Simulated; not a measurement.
Defect migration in zinc-blende AlP: interstitial Mg, charge state +2. The step: a direct jump of one Mg atom; the atom moves 2.38 Å along (-0.25, -0.25, -0.25) of the unit cell; the moving atom starts with neighbours 6 Al at 2.89; 4 P at 2.44 Å and ends with 4 Al at 2.63; 6 P at 2.72 Å. DFT values are from the program (plane-wave PAW, 420 eV unless said) in a cell of 64 host sites, spin-restricted, static, with no finite-size correction. The charge state is imposed; whether it is stable for some Fermi level was not computed. Sites that were not tried may lie lower. For the PBE band: the saddle point's order was not checked, and it lies on a symmetry element of the cell, where a band can be held.

```tsv
Level	Forward barrier (eV)	Cost of the band or of the saddle's single point
CHGNet universal potential (has no charge state), its own band	0.50	-
PBE, a 2×2×2 k-point mesh shifted by half a step, band relaxed	1.13	roughly 28 core-minutes
PBE, a 3×3×3 k-point mesh shifted by half a step, same geometries	1.13	roughly 5 core-minutes
r2SCAN at 500 eV, a 2×2×2 k-point mesh shifted by half a step, same geometries	1.24	roughly 4 core-minutes
```

The program is a quantum-chemistry and plane-wave code.
